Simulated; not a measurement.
Functionals compared on O on the 1x1 (111) surface of fcc Pd, one in a 2x2 cell, started at the site 'bridge Pd-Pd (span 2.8 Å)', in the program (plane waves, PAW). The structure was relaxed with PBE; the other rows are single points on it, each with its references at the same level. Cutoff 420 eV (500 eV for r2SCAN).

Model: 17-atom slab, 6.8 Å thick at the start under the adsorbate (thin: gaps and levels are the slab's own), 6x6x1 mesh, Fermi-Dirac 0.1 eV, dipole correction, 8 atoms held, the rest relaxed; start symmetry kept, larger cells not searched; no spin, no spin-orbit, no U, no dispersion correction. At the end it is bonded to 3 Pd. In PBE it is, or lies within 0.03 eV of, the lowest of the starts that converged. These notes are the PBE run's. Adsorption energies are against ½ O2(g). A negative adsorption energy means that the adsorbate is more stable on the surface than in its reference.

```
functional  adsorption energy (eV)  work function of the top face (eV)  change of the work function (eV)  rough cost of the single point
----------  ----------------------  ----------------------------------  --------------------------------  ------------------------------
PBE                          -1.38                                5.73                              0.49                               –
RPBE                         -1.06                                5.55                              0.51        roughly 2.5 core-minutes
r2SCAN                       -1.58                                5.84                              0.61   around 8 core-minutes (rough)
```

The program is an electronic-structure code.
